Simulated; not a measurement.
Start of a relaxation of (Al,Si)(P,Si) alloy cell AlPSi2 (zinc blende start), prepared with a machine-learned potential:

```
CELL_PARAMETERS angstrom
     -0.00848     5.52226     5.50945
      5.52226    -0.00848     5.50945
      5.52595     5.52595    -0.01217
ATOMIC_POSITIONS crystal
  Si 0.00206 0.99910 0.99881
  Si 0.99910 0.00206 0.49881
  Si 0.00149 0.50018 0.00178
  Al 0.00640 0.49411 0.49553
  Al 0.49411 0.00640 0.99553
  Si 0.50018 0.00149 0.50179
  Al 0.49281 0.49979 0.00291
  Al 0.49979 0.49281 0.50291
  P  0.11590 0.13068 0.12804
  P  0.13068 0.11590 0.62804
  P  0.11769 0.63163 0.11736
  Si 0.11614 0.63229 0.63515
  Si 0.63229 0.11614 0.13515
  P  0.63163 0.11770 0.61736
  Si 0.63810 0.62162 0.12040
  Si 0.62162 0.63810 0.62040
```

Computed with PBE (plane waves to 420 eV, PAW). Spin–orbit coupling is left out. Its k-point mesh 4×4×4, Fermi–Dirac width 0.01 eV.

Held fixed: nothing of the cell; free forces relaxed under 0.03 eV/Å.

Q: What does it relax into, and how much energy is released?

A: The energy falls by 0.324 eV, and the end has space group Cc, which the start had and the run cannot lower.

```
CELL_PARAMETERS angstrom
     -0.01866     5.50752     5.56526
      5.50752    -0.01866     5.56526
      5.48628     5.48628     0.00242
ATOMIC_POSITIONS crystal
  Si 0.98994 0.99921 0.00531
  Si 0.99921 0.98994 0.50531
  Si 0.99132 0.51066 0.99763
  Al 0.99424 0.50672 0.49803
  Al 0.50672 0.99424 0.99803
  Si 0.51066 0.99132 0.49763
  Al 0.49493 0.50749 0.00019
  Al 0.50749 0.49493 0.50019
  P  0.12055 0.12913 0.12551
  P  0.12913 0.12055 0.62551
  P  0.12034 0.63068 0.11888
  Si 0.13138 0.61987 0.62805
  Si 0.61987 0.13138 0.12805
  P  0.63068 0.12034 0.61888
  Si 0.63136 0.62218 0.12639
  Si 0.62218 0.63136 0.62639
```
